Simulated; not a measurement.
# How far PBE and r2SCAN part for FeO, biaxial strain −0.25 %, plane normal [111], relaxed out of plane

The reference is FeO in the rock salt structure (space group Fm-3m, No. 225; a = 4.3105 Å; ferromagnetic; relaxed with 0.1 eV smearing). Axes: x, y, z lie along the cube axes.

(Cell as relaxed with PBE.)

Levels (PAW): PBE (420 eV, without spin-orbit coupling); r2SCAN (500 eV, spin-orbit coupling left out).

Each level relaxes its own structure.

```csv
base,PBE,r2SCAN
volume per atom,10.01 Å³,9.70 Å³
lattice parameter a,4.311 Å,4.266 Å
band gap,zero,zero
largest site moment,3.45 μB,3.51 μB
```

Now apply this change: biaxial strain −0.25 %, plane normal [111], relaxed out of plane (Cartesian); in-plane vectors clamped, the third vector and the atoms free.

| quantity | PBE | r2SCAN |
|---|---|---|
| pressure (mean of the normal stresses, compression positive) | 0.3 GPa | [?] |
| shortest interatomic distance | 2.154 Å | [?] |
| largest site moment | 3.44 μB | [?] |

Task: Given the PBE results, estimate those of r2SCAN.

Result: 
- pressure (mean of the normal stresses, compression positive), r2SCAN: 0.3 GPa
- shortest interatomic distance, r2SCAN: 2.132 Å
- largest site moment, r2SCAN: 3.51 μB

PBE's shortest interatomic distance lies 0.022 Å above r2SCAN's (1.1 %); PBE's largest site moment lies 0.07 μB below r2SCAN's; the two agree on the pressure. Neither level is exact; r2SCAN is the comparison here, not a measurement.

Whether these cells are dynamically stable was not tested. No Hubbard U is applied and the magnetic state is the run's own (FeO ferromagnetic); other magnetic orders, which need larger cells, were not tried and can change the gap. In its common phase, real FeO is an antiferromagnetic insulator at low temperature.
